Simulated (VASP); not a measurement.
# KF: energy against strain

KF (rock salt, Fm-3m, 18.732 Å³/atom and stress up to 0.06 GPa in the relaxed cell, cube axes along x, y and z) under a strain ε along a cube axis (axis z), the other axes held. PBEsol in VASP (plane waves, PAW), 600 eV, 10×10×10 Γ-centred mesh, Gaussian smearing 0.05 eV; ions are relaxed, or left where forces stay under 0.02 eV/Å, within the symmetry of each cell.

Here s stands for strain and y for E less E0.

```csv
strain (%),E less E0 (meV/atom)
-3.00,?
-1.50,1.28
-1.00,0.62
-0.50,0.20
0.00,0.00
0.50,0.00
1.00,0.20
1.50,0.58
```

The 7 complete rows are fitted with a parabola, y against s. Least squares gives y = -0.003 - 0.2243·s + 0.4143·s². The slope at s = 0 is steeper than the stress left in the relaxed cell accounts for: at a fixed cutoff the plane-wave set changes with the cell (Pulay stress), which moves the minimum of the energy to a small positive strain. This shift is numerical, not a property of KF. Residuals (row less fit): 0.014, -0.016, -0.013, 0.003, 0.012, 0.013, -0.013; standard error 0.016 (degrees of freedom: 4). Twice the quadratic coefficient over the volume, 2 × 0.4143 meV × 10⁴ × 0.1602 / 18.732 Å³, is the elastic constant C11 = 71 ± 1 GPa (± standard error of the fit, which holds the terms cut off).

### Question
What does the fit predict for y at s = -3.00, and how far is the calculated value from it?

### Answer
y = -0.003 - 0.2243 × (-3.0) + 0.4143 × (-3.0)² = 4.399 meV/atom. The calculation gives 4.91 meV/atom, 0.511 meV/atom above the prediction (10.4 % of the range of y in the table). The row lies outside the fitted rows, so this is an extrapolation. From the scatter of the fitted rows alone, a prediction at this place has a standard error of 0.063 meV/atom, so the miss is 8.1 times that.

A polynomial of degree 3 through the 12 other runs of the series gives 4.89 there, so most of the miss is curvature that the fit leaves out. Rows are the converged runs of the series near zero and its far end, less any whose ions stayed unrelaxed beside relaxed ones; series whose fitted rows scatter by over a few per cent of the range, as at a crossing or softening among them, aren't shown in this form. Most that stay on the fit to the last digits aren't either.
